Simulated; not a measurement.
**MnSi: response to strain**

The parent structure is MnSi (space group P2_13, No. 198; ferromagnetic).

```yaml
crystal:
  lattice:
    - [4.51822, 0.00000, 0.00000]
    - [0.00000, 4.51822, 0.00000]
    - [0.00000, 0.00000, 4.51822]
  atoms:
    - { symbol: Mn, position: [0.13642, 0.13642, 0.13642] }
    - { symbol: Mn, position: [0.63642, 0.36358, 0.86358] }
    - { symbol: Mn, position: [0.86358, 0.63642, 0.36358] }
    - { symbol: Mn, position: [0.36358, 0.86358, 0.63642] }
    - { symbol: Si, position: [0.84517, 0.84517, 0.84517] }
    - { symbol: Si, position: [0.34517, 0.65483, 0.15483] }
    - { symbol: Si, position: [0.15483, 0.34517, 0.65483] }
    - { symbol: Si, position: [0.65483, 0.15483, 0.34517] }
```

Cartesian axes are those of the cell as printed.

Strains are applied to the cell and any free atomic positions relax; under biaxial strain the out-of-plane vector relaxes too.

Computed with PBE (plane waves to 420 eV, PAW, spin-orbit coupling left out), earlier PAW set.

Candidates:
(a) biaxial strain +4.18 %, plane normal [001], relaxed out of plane
(b) biaxial strain +0.75 %, plane normal [111], relaxed out of plane
(c) biaxial strain −0.57 %, plane normal [001], relaxed out of plane

Notes on the quantities. energy relative to the base: free energy F.

Task: Order them by energy relative to the base, highest first.

Result: (a) biaxial strain +4.18 %, plane normal [001], relaxed out of plane (+50 meV/atom), (b) biaxial strain +0.75 %, plane normal [111], relaxed out of plane (+1.8 meV/atom), (c) biaxial strain −0.57 %, plane normal [001], relaxed out of plane (+1.0 meV/atom)

Other magnetic orders, which the real material may have, were not ruled out. Without a gap, meshes like the base's 10×10×10 leave anisotropic stresses uncertain by several tenths of a GPa, and small strain energies with them. Whether these cells are dynamically stable was not tested.

The program is an electronic-structure code.
